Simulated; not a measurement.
# Effect of uniaxial strain ε_zz = −3.00 % on InP

Take InP in the zinc blende structure (space group F-43m, No. 216; a = 5.960 Å) as the base. Axes: x, y, z lie along the cube axes.

One thing is altered: the cell is compressed by 3.00 % along z with no lateral relaxation; the atoms relax in the strained cell.

All numbers come from PBE, spin-orbit coupling left out. k-mesh 10×10×10 (Γ-centred); smearing 0.05 eV (Fermi–Dirac).

| quantity | base | changed | shift |
|---|---|---|---|
| volume per atom | 26.46 Å³ | 25.66 Å³ | -0.794 Å³ |
| shortest interatomic distance | 2.581 Å | 2.555 Å | -0.026 Å |
| energy relative to the base (free energy F) | 0 meV/atom | +6.6 meV/atom | +6.6 meV/atom |
| pressure (mean of the normal stresses, compression positive) | 0.0 kbar | 19.2 kbar | +19.2 kbar |
| band gap | 0.44 eV | 0.52 eV | +0.073 eV |
| gap character | direct at Γ | direct at Γ | – |
| electron mass | 0.037 mₑ (at Γ) | 0.043 mₑ along z, 0.051 mₑ across (at Γ) | – |
| hole mass | – | 0.043 mₑ along z, 0.43 mₑ across (at Γ) | – |
| valence-band top at Γ (three highest levels, from the VBM) | 0.00, 0.00, 0.00 eV | 0.00, -0.13, -0.13 eV | – |
| valley order (the lowest conduction-band minima on the path, energy above the VBM, named in the base's zone) | Γ 0.44 eV; L along ⟨111⟩ 1.38 eV; X along ⟨100⟩ 1.85 eV | Γ 0.52 eV; L along [1-11] 1.35 eV; X along [001] 1.61 eV; X along [100] 1.77 eV | – |
| stress (xx, yy, zz, yz, xz, xy; compression positive) | – | (1.54, 1.54, 2.69, 0.00, 0.00, 0.00) GPa | – |

Final structure:

```xyz
2
Lattice="0.0000 2.9798 2.8904 2.9798 0.0000 2.8904 2.9798 2.9798 0.0000" Properties=species:S:1:pos:R:3 pbc="T T T"
In     0.0000     0.0000     0.0000
P      1.4899     1.4899     1.4452
```

Masses are band curvatures over ±0.01 Å⁻¹ around the edge. Whether these cells are dynamically stable was not tested. k-point labels follow each cell's own Brillouin zone.
